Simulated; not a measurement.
Antifluorite Na2Te, treated with PBEsol (PAW).

Run with plane-wave cutoff 500 eV, 10×10×10 k mesh, gaussian smearing 0.02 eV, scalar-relativistic PAW data made under PBE.

Computed at the level's own relaxed cell.

Task: Predict the equilibrium volume per atom, equilibrium lattice constant a and band gap.

Result: 
- equilibrium volume per atom = 31.69 Å³/atom
- equilibrium lattice constant a = 7.245 Å
- band gap = 2.02 eV (on the SCF k mesh)

Spin–orbit coupling is not included; with these elements it can move the gap by several tenths of an eV or more.
